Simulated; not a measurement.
Where the default PAW files enter, the runs use the earlier of the program's two default sets.

Here is the system:

```
C
1.0
    2.50330     0.00000     0.00000
   -1.25165     2.16792     0.00000
    0.00000     0.00000     4.16897
C
4
Direct
  0.33333   0.66667   0.06281
  0.66667   0.33333   0.93719
  0.66667   0.33333   0.56281
  0.33333   0.66667   0.43719
```

Space group of this cell: P6_3/mmc. The cell is taken as given.

The numbers are results of r2SCAN (plane waves, PAW), not measurements.

The current runs along the normal of the first two printed vectors; no spin-orbit coupling. Scaled by the factor s: the length along the current (ions clamped). Meshes 18×18×8 and 18×18 across the current in all rows.

| s | mean pressure (GPa) | band gap (eV) |
|---|---|---|
| 0.97 | 15.3 | 3.50 |
| 1.00 | -0.1 | 3.59 |
| 1.03 | -12.3 | ? |

Problem. Take the slope of the band gap against ln s from the two given rows, extrapolate to s = 1.03, and say what the run there gives.

Solution. Slope = (3.50 − 3.59) / ln 0.97, about 3 eV; the rounding of the gaps allows no more digits. The line gives 3.59 + 3 × ln 1.03, about 3.7 eV. The run gives 3.65 eV: the gap goes on widening as the cell is stretched, by slightly less than the line says. Gaps rounded to 0.01 eV are too coarse to size that difference.
